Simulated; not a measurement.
A computed series for LiBr: pressure series

Base system: LiBr in the rock salt structure (space group Fm-3m, No. 225; a = 5.5111 Å).

Cell and atoms are relaxed at each pressure.

Computed with DFT with PBE, PAW potentials and a 420 eV plane-wave cutoff, no SOC.

| case | band gap | volume per atom | width of the top valence band |
|---|---|---|---|
| base | 4.91 eV | 20.92 Å³ | 1.13 eV |
| pressure −2 GPa | 4.54 eV | 23.00 Å³ | 0.97 eV |
| pressure −1 GPa | 4.73 eV | 21.83 Å³ | 1.06 eV |
| pressure 1.8 GPa | ? | ? | ? |
| pressure 4.2 GPa | 5.50 eV | 18.47 Å³ | 1.40 eV |
| pressure 9 GPa | 5.70 eV | 16.84 Å³ | 1.64 eV |
| pressure 18 GPa | 5.72 eV | 14.95 Å³ | 2.00 eV |
| pressure 30 GPa | 5.73 eV | 13.42 Å³ | 2.38 eV |
| pressure 45 GPa | 5.42 eV | 12.19 Å³ | 2.78 eV |
| pressure 60 GPa | 5.02 eV | 11.32 Å³ | 3.13 eV |

Q: Fill in the withheld entries from the trend.

A: 
- pressure 1.8 GPa, band gap: 5.19 eV
- pressure 1.8 GPa, volume per atom: 19.68 Å³
- pressure 1.8 GPa, width of the top valence band: 1.26 eV

Load acts through the strain it causes; cell and atoms are relaxed under it. Stability against distortions was not tested. No other phases were tried under pressure.
